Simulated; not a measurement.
Start from SnS2 in the CdI2 type structure (space group P-3m1, No. 164; a = 3.6694 Å, c = 5.8062 Å; layered, stacked along the Cartesian z axis). Axes: x lies along a and z along c of the hexagonal cell.

Levels (PAW): PBE-D3(BJ) (420 eV, no SOC); r2SCAN (500 eV, without spin-orbit coupling).

Its gap is 1.27 eV with PBE-D3(BJ) and 1.58 eV with r2SCAN.

Perturbation: compressive biaxial strain of 2.63 % in the plane normal to [001], as in epitaxy on a mismatched substrate; the out-of-plane cell vector and the atoms relax.

With PBE-D3(BJ) the gap becomes 1.38 eV.

Task: If the r2SCAN correction stayed the same, what would the r2SCAN gap be, and what does the r2SCAN run give?

Result: A rigid correction of +0.31 eV gives 1.69 eV. The r2SCAN run gives 1.72 eV, so the two effects roughly add.

Single points use the geometry relaxed with PBE-D3(BJ). Gaps are Kohn–Sham eigenvalue differences; semilocal functionals usually give less than the measured gap. Whether these cells are dynamically stable was not tested.
